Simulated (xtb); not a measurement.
xtb 6.7.1, GFN1-xTB: Hf(OiPr)2(acac)2, 51 atoms. The geometry is a generated start, not checked to be a minimum at this level.

```
Quantity                                                                                                       Result
------------------------  -------------------------------------------------------------------------------------------
method                                                                                                       GFN1-xTB
--acc                                                                                                     1 (default)
--etemp (K)                                                                                             300 (default)
detailed input (--input)  none: ANC optimiser, Lindh (1995) Hessian, microcycle=20, maxdispl=1.0, hlow=0.01 (default)
basis functions                                                                                                   154
valence electrons                                                                                                 132
```

Charge 0 and multiplicity 1 are set for this test and not shown to be the ground state.

The structure is relaxed from this start with --opt LEVEL for the levels crude, sloppy, loose, lax, normal, tight, vtight, extreme, once each. Up to the end of the extreme run atoms move by at most 2.0 Å along an axis.

What is the loosest level that ends within 20 meV of the extreme run, and how many cycles does it take?

vtight: 152 cycles against 172, ending 0.038 meV above.

```tsv
level	cycles	energy above the extreme run (meV)	gradient norm (eV/Å)
crude	8	190	0.32
sloppy	22	100	0.16
loose	24	99	0.13
lax	45	66	0.11
normal	80	28	0.040
tight	94	26	0.0059
vtight	152	0.038	0.0027
extreme	172	—	0.0020
```
